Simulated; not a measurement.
A 120-atom cell of Sn on the Ga site in alpha Ga2O3, charge +1, off equilibrium (a step of a relaxation). Calculation: PBE, PAW (plane waves to 420 eV). 2×2×2 Γ-centred k-points, no spin polarisation. The relaxation began from host sites, with small random moves. Other starts of this defect can end lower.

```
120
Lattice="10.116 0.000 0.000 -5.058 8.760 0.000 0.000 0.000 13.623" Properties=species:S:1:pos:R:3 pbc="T T T"
Sn    -0.058    -0.014     1.970
Ga    -0.037     0.022     4.807
Ga    -0.005    -0.005     8.781
Ga     0.005     0.060    11.661
Ga     0.000     2.924     0.247
Ga     0.037     2.904     4.190
Ga     0.002     2.915     7.111
Ga    -0.001     2.929    11.043
Ga     2.520     1.491     2.527
Ga     2.522     1.462     6.511
Ga     2.525     1.452     9.386
Ga     2.577     1.468    13.281
O     -0.817     1.361     3.407
O     -1.758     3.051    10.225
O     -0.762     1.546    12.526
O     -1.540     2.915     5.678
O      1.494    -0.045     3.410
O      0.763     1.332    10.225
O      0.773     1.598     5.678
O     -0.760     4.245    12.483
O      1.762     0.124     7.949
O      0.993     1.504     1.176
O      1.524     2.921    12.489
O      0.768     4.253     5.684
O      3.240     0.152     1.148
O      1.762     2.784     7.955
O      3.526     0.003    10.226
O      1.734     3.063     3.458
O      4.068     1.463     7.953
O      3.289     2.790     1.142
Ga    -2.531     4.388     1.967
Ga    -2.521     4.377     4.848
Ga    -2.526     4.372     8.772
Ga    -2.529     4.372    11.657
Ga    -2.531     7.271     0.254
Ga    -2.558     7.259     4.266
Ga    -2.525     7.306     7.113
Ga    -2.525     7.308    11.049
Ga    -0.004     5.838     2.570
Ga     0.001     5.845     6.497
Ga     0.000     5.841     9.398
Ga    -0.004     5.847    13.313
O     -3.241     5.707     3.380
O     -4.298     7.436    10.212
O     -3.291     5.966    12.484
O     -4.055     7.296     5.674
O     -0.999     4.389     3.407
O     -1.766     5.709    10.210
O     -1.768     5.976     5.682
O     -3.293     8.687    12.475
O     -0.774     4.515     7.951
O     -1.534     5.833     1.130
O     -0.990     7.294    12.487
O     -1.759     8.635     5.681
O      0.762     4.505     1.137
O     -0.774     7.166     7.943
O      0.992     4.372    10.218
O     -0.761     7.439     3.409
O      1.526     5.843     7.951
O      0.765     7.175     1.130
Ga     5.052     0.000     1.957
Ga     5.064     0.000     4.855
Ga     5.050     0.000     8.772
Ga     5.064     0.003    11.653
Ga     5.050     2.916     0.308
Ga     5.052     2.926     4.231
Ga     5.051     2.918     7.124
Ga     5.055     2.927    11.052
Ga     7.586     1.504     2.619
Ga     7.581     1.462     6.512
Ga     7.582     1.467     9.391
Ga     7.604     1.444    13.262
O      4.293     1.319     3.407
O      3.293     3.058    10.211
O      4.287     1.589    12.481
O      3.524     2.917     5.685
O      6.647     0.013     3.423
O      5.825     1.319    10.220
O      5.821     1.584     5.678
O      4.283     4.244    12.489
O      6.828     0.131     7.942
O      6.055     1.452     1.131
O      6.590     2.912    12.484
O      5.816     4.246     5.676
O      8.308     0.105     1.107
O      6.822     2.787     7.938
O      8.584    -0.007    10.223
O      6.815     3.059     3.409
O      9.119     1.465     7.940
O      8.350     2.790     1.075
Ga     2.525     4.374     1.968
Ga     2.523     4.377     4.854
Ga     2.526     4.372     8.773
Ga     2.534     4.375    11.665
Ga     2.493     7.264     0.338
Ga     2.574     7.266     4.214
Ga     2.535     7.306     7.122
Ga     2.520     7.298    11.048
Ga     5.088     5.790     2.592
Ga     5.065     5.838     6.510
Ga     5.060     5.835     9.396
Ga     5.022     5.793    13.316
O      1.756     5.712     3.401
O      0.762     7.430    10.210
O      1.756     5.967    12.485
O      0.993     7.308     5.673
O      4.067     4.386     3.410
O      3.293     5.715    10.223
O      3.301     5.968     5.671
O      1.757     8.627    12.495
O      4.286     4.511     7.954
O      3.489     5.861     1.092
O      4.021     7.298    12.445
O      3.295     8.620     5.681
O      5.824     4.521     1.136
O      4.299     7.166     7.943
O      6.052     4.388    10.213
O      4.276     7.408     3.354
O      6.592     5.849     7.947
O      5.794     7.140     1.091
```

Q: Which atoms (counted from 1) feel the largest forces, and how much energy is released by the end of this relaxation?

A: 
```
atom     Fx     Fy     Fz  size (eV/Å)
----  -----  -----  -----  -----------
Ga2    0.63  -0.20   2.18         2.28
Ga6   -0.82   1.01   1.30         1.84
Ga69  -1.61   0.11  -0.63         1.73
Ga96  -1.35   0.24   0.82         1.60
O28    1.02  -0.40  -0.99         1.48
Ga4   -0.11  -1.34  -0.63         1.48
```
Relaxation lowers the energy by 1.04 eV.
